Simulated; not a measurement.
Consider this model of amorphous C$_{192}$.

```xyz
192
Lattice="11.7643 -0.0026 0.0745 -0.0026 11.9032 0.1187 0.0745 0.1186 11.8082" Properties=species:S:1:pos:R:3 pbc="T T T"
C     11.5005     8.1810     7.4480
C      1.2903     3.7862     2.8597
C      2.1714     7.4305    10.7431
C      4.4052     2.2303     6.4665
C      8.7855     3.8995     8.2863
C      5.2005    10.6087     5.3261
C      1.4014     2.4485    10.0091
C      6.4096     6.5319     2.5094
C      6.7663     5.7848     0.2136
C      3.6934     1.8890     9.6263
C     10.0095    11.8768     8.4559
C      8.2287    10.0848     1.9984
C      5.9478     1.4963     4.6746
C      5.1350     4.5534     9.0463
C     11.2686     1.4651     2.8916
C      3.2089     4.1483     7.6168
C      1.0420     2.1760     0.9792
C      2.6138     7.2217     2.1919
C      1.8972     9.4479     3.2252
C      6.2186    10.1514     3.2709
C      4.2918     5.4477    10.9180
C      3.0190     9.3774     1.0665
C      4.7097     2.7227     1.2724
C      9.0036     8.3731     3.9887
C      9.6732     6.3433     4.9739
C      7.0432    11.9299     7.7945
C      4.4385     7.8465     7.5023
C      1.9664     6.0631    10.7253
C      5.0217     2.1715    11.7453
C      5.9370    11.0933     4.2262
C      0.5055     7.9902     8.5349
C      4.9033     1.5664     8.9462
C      3.8283    10.6285     9.5375
C      1.2863     8.3464    11.5646
C      7.5182     3.9048     8.9158
C      4.3215     4.8927     5.3147
C     10.4800     5.2468     5.3115
C     11.7720    10.8295     1.9804
C      4.8586    11.3277     6.5175
C      1.6601     2.5411    11.4887
C      8.8807     0.1543     4.1501
C      4.2954     3.8261     6.5407
C      2.3129     0.7395     5.1270
C      8.1628     2.1869     2.8564
C     10.2852     6.6112     2.4418
C      8.9199    10.7041     0.6593
C      0.6964     3.8803     8.0600
C      0.2259    11.0647     3.3454
C      4.3407     7.2005     0.5775
C      8.8064     7.0225     5.9201
C     10.0609    11.8166     0.3791
C      0.8106     7.2829     3.8736
C      1.6139     5.1608     2.9273
C      3.4718    11.2159     7.0057
C      5.6350     2.9130     2.2719
C      8.6548     7.6556     9.7187
C      6.6964     7.9377     2.3426
C      6.5638     8.5603     6.9732
C      8.9712     7.2390     7.3735
C      3.3844    10.8895    10.8983
C      2.9247     3.1074    11.6393
C      6.8816    10.6954     2.1504
C      5.4654     6.0873     3.5501
C      0.2369     0.5338     6.2093
C      8.8973     4.3953     2.5468
C      9.3748     3.0907     3.0147
C      0.1704     4.5644    10.3168
C      9.4925    11.9245     7.1602
C      2.3986    11.5088     6.1283
C      3.6814    11.2527     2.3793
C      6.6818     3.5896     5.8525
C      6.6233     0.0880     0.0492
C      9.4214    11.6780     9.7401
C      5.1620     8.3386     4.3386
C      3.6924     4.6676     8.8347
C      3.1599    11.1981     8.4411
C      6.0059     1.0902     9.7138
C      5.9812     8.7799     3.2793
C      4.2541     8.1073     9.0254
C      7.1367     2.9315     2.2186
C      3.9382     2.4888    10.9065
C      6.5443     0.5216     3.9824
C      8.6925     3.6591    11.2468
C      0.6580     5.9047     3.5809
C      1.4316     3.8087     5.8665
C     11.3469     8.0726     9.7844
C      9.5773     9.5483    11.9585
C     10.2985     4.5082     6.5594
C     11.7015     8.4867    11.0449
C      4.6315    11.1011     1.3239
C      4.9001     6.9804     4.5111
C      1.0055     5.1363     5.5701
C      8.8096     9.7390     3.4758
C      9.4713     1.2489     0.2353
C      3.3974     5.0326     1.3377
C      7.6097     4.0821    10.3507
C      7.6029     4.2863     2.0440
C      8.9474     4.1366     6.8635
C      0.6891     5.5362    11.1924
C     10.1551     7.8218     7.8724
C      0.2137     9.6014     1.0683
C      0.8730     3.5940     9.4825
C      2.8223     7.7530     9.3931
C      4.1157    10.1261     0.2052
C      8.4011     8.4254     0.2638
C      6.0681    11.4423     1.3424
C      3.2156     3.4763     1.1955
C      6.1668     2.9163     4.6462
C     11.2621     0.3780     3.7194
C      5.0108     4.7982     4.0218
C     11.4541     5.9453     0.4621
C      3.7830     0.3613     3.2121
C      0.1307     3.5493     3.8553
C      6.7000     4.9347    10.9347
C      0.6617     9.9243     5.6395
C     10.4324    11.6452    10.7330
C      1.6164     9.6313     0.2666
C     11.6643    11.6695    10.0513
C      3.3991     7.9344     1.3074
C      1.4884     8.0485     2.7894
C      2.7950    10.0743     2.3888
C      5.3647     7.2473     8.4852
C      8.0978    11.7661    10.1146
C      1.8764     3.8054     7.2618
C      1.2598    11.4914    10.1289
C      6.6239     7.2603    11.3981
C      8.0139     7.3045     8.4457
C      1.0886     1.3960     5.3050
C      2.6370     5.8063     2.2308
C      7.8436    11.4968    11.4804
C      0.5672     8.0905     1.4113
C      4.1677     6.2939     5.5539
C      2.2101     6.9788     7.0446
C      4.1411     5.7941     0.4618
C      8.0615    10.4253     5.8675
C      0.7410    11.9184     7.7739
C      6.6716     7.6203     8.0692
C      3.5259     6.9756     6.6938
C      5.4565     7.9515    11.5820
C      1.1842     6.4034     6.0815
C      9.7525     5.4119     1.9624
C      6.9440     5.5335     1.5482
C      8.9880     2.3956    11.6550
C      4.9007     9.2611     5.3707
C      7.9806     7.7915    10.9604
C      5.0169     9.2655    11.0976
C      6.2086     4.1162     8.2444
C     10.9520     9.3308    11.8923
C      7.9364     0.9213     3.5190
C      7.7219     8.6478     1.4893
C     10.4994     0.3384     6.0434
C     11.7114     4.9756     4.5432
C      4.5886     1.5840     5.1488
C     11.0923     4.1381     7.7542
C      8.6083    10.6479     4.5382
C     10.1022     4.0434     8.8532
C      0.8913     2.8349     5.0618
C      3.1499     5.3009    10.0895
C      5.4477     5.0192    10.3133
C      4.9477     1.4557     7.5337
C     11.3247    11.9031     1.2298
C      1.8767     7.6445     8.3493
C      0.6648     7.5140     5.2428
C      2.3672     1.5863     9.2459
C      0.9543    10.1727     4.1419
C     10.2799     5.1285     0.6520
C     11.3720    11.8435     8.6805
C     10.2109     0.4050     4.7157
C     10.5404     4.4511    10.1543
C     11.3808     6.9581     1.4725
C      7.0943     0.3789     9.0926
C      4.6129     9.3952     9.7713
C      1.9618     0.1638     8.7192
C      1.8744     3.0203     1.8862
C      9.8055     4.5782    11.3727
C      0.3310     8.6562     6.0565
C      8.0046     3.8332     5.9248
C      0.0285     1.3396     1.4907
C     10.7096     2.7635     3.3366
C      7.6220     9.1166     6.0877
C      5.9535     1.2080    11.1549
C      5.8102     3.9192     6.9153
C      3.5240     1.0656     4.3478
C      2.0191    10.8780    11.1214
C      5.7127     0.2616     7.1278
C      8.1322    11.4637     6.9234
C      0.9932    11.1458     6.4789
C      8.3358     8.1723     5.2902
C     10.0311     7.9530     9.3008
C      5.4911     3.5465     3.6017
C      5.2071     8.7354     6.6899
C      9.7448     7.1803     3.7171
```

Calculation: PBE-D3(BJ), scalar-relativistic without spin-orbit coupling (plane waves to 420 eV, PAW). In the spin-polarised cell the level spacing at the Fermi energy can part levels of unlike spin.

It comes from a melt-quench run on a machine-learned potential (CHGNet), relaxed afterwards by DFT. The hot cell started wider than the set density and was brought back towards it in steps. It is the lowest in DFT energy of 4 quenches. It is a model cell: composition and starting density were chosen by hand, and all elements were melted together. The geometry includes D3(BJ) dispersion. Its density started from a set value of 2.36 and ended at 2.32 g/cm³. Cooling (nominally 770 K/ps over its main leg) ran many orders faster than in experiment, which tends to leave more defects and strain. Values belong to this one cell and scatter from quench to quench. Volume and shape were free in the relaxation. On a 2×2×2 Γ-centred mesh force components of up to 0.19 eV/Å stay, since the relaxation ran on one k-point at (1/4, 1/4, 1/4).

Cut-offs for bonds: C-C 1.80 Å.

Give the coordination numbers, mean bond lengths and angles.


```yaml
Mean coordination of C: 3.08 (4 with 2, 168 with 3, 20 with 4)
Mean C-C bond: 1.459 Å (spread 0.069 Å, 296 counted)
Bond angle at C: mean 117.4°, spread 12.0°
```
